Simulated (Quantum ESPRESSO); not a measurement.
σxx against uniaxial strain in rock-salt MgS (space group 225): C11 (Quantum ESPRESSO, PBE)

```yaml
crystal:
  lattice:
    - [0.00000, 2.61563, 2.61563]
    - [2.57639, 0.00000, 2.61563]
    - [2.57639, 2.61563, 0.00000]
  atoms:
    - { symbol: Mg, position: [0.00000, 0.00000, 0.00000] }
    - { symbol: S, position: [0.50000, 0.50000, 0.50000] }
```

Level of theory: PBE, PSlibrary PAW (PBE) pseudopotentials (plane waves; Quantum ESPRESSO). Settings: ecutwfc = 143 Ry; ecutrho = 858 Ry; occupations = smearing; smearing = fermi-dirac; degauss = 0.000734986 Ry; potentials = {Mg: Mg.pbe-spn-kjpaw_psl.1.0.0.UPF, S: S.pbe-n-kjpaw_psl.1.0.0.UPF}; K_POINTS = automatic 12 12 12 0 0 0; conv_thr = 1e-10 Ry; mixing_beta = 0.3. The cell above is the first row's. The rows stretch one cube axis (x) by the strain ε and hold the other two. Stress is positive in tension. In all rows fractional positions and the k mesh are held.

```csv
ε (%),σxx (GPa)
-1.5,?
-1.0,-1.43
-0.5,-0.67
0.0,0.05
0.5,0.72
1.0,1.35
1.5,1.95
2.0,2.50
```

Fit σxx of the 7 rows that show it with a parabola. Least squares gives σxx = 0.046 + 1.3917·ε - 0.0824·ε². Residuals (row less fit): -0.002, 0.000, 0.004, -0.001, -0.005, 0.002, 0.000; standard error 0.004 (degrees of freedom: 4). The slope at ε = 0, 1.3917 GPa per cent, gives C11 ≈ 100 × 1.3917 = 139 GPa, for the static lattice.

Task: Predict the withheld σxx at ε = -1.5 from the fit, and compare with the calculation.

Result: σxx = 0.046 + 1.3917 × (-1.5) - 0.0824 × (-1.5)² = -2.227 GPa. The calculation gives -2.24 GPa, 0.013 GPa below the prediction (0.3 % of the range of σxx in the table). The row lies outside the fitted rows, so this is an extrapolation. From the scatter of the fitted rows alone, a prediction at this place has a standard error of 0.007 GPa, so the miss is 1.9 times that.

Carrying the step between the two nearest rows on in a straight line would have given -2.19, off by 0.05; series whose last step already gives the withheld value aren't shown. The reference cell has the volume at which an earlier scan in this program and functional put its minimum by a fit. The runs keep the symmetry of the cell, so they don't test it for distortions. The unstrained cell stands at a pressure of -0.05 GPa, and the constants belong to that pressure. By symmetry this strain leaves no force on the atoms; the largest in the rows is 0.000 eV/Å. Cutoffs and mesh are single choices, not tested for convergence of this quantity. Series with a scatter that would blur these digits, or in which a gap closes, are not shown. Strain series were run only where this level's volume lies within 10 % of a first guess from the measured size.
